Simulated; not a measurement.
# How the bulk modulus B0 of LaBr3 (P6₃/m, No. 176) moves with the method

No measured value is used here.

| level (code) | value (GPa) | cell (Å³/atom) |
|---|---|---|
| LDA | [?] | 29.05 |
| BLYP | [?] | 35.14 |
| PBEsol | 30.0 | 30.25 |
| PBEsol+SOC | 29.9 | 30.26 |
| PBEsol-D3(BJ) | 35.7 | 28.73 |
| rVV10 | 30.9 | 31.63 |
| r²SCAN | 27.6 | 31.84 |
| r²SCAN+SOC | 27.6 | 31.85 |
| r²SCAN-D4 | 30.0 | 31.32 |
| r²SCAN+rVV10 | [?] | 30.96 |

Some entries are withheld; supply them.


- LDA, value (GPa): 34.8
- BLYP, value (GPa): roughly 9 (the crystal softens so fast on expansion, with a fitted B0′ near 39, that the value depends on the range of volumes fitted)
- r²SCAN+rVV10, value (GPa): 31.7

BLYP: the cell is over a tenth larger than the published one: the level's own overestimate, since every other level here gives a much smaller cell for the same structure. Each level is taken at its own relaxed cell. Cutoffs differ between the levels. The program's density-functional and Hartree–Fock values are scalar-relativistic unless marked +SOC, with PAW data made under PBE.
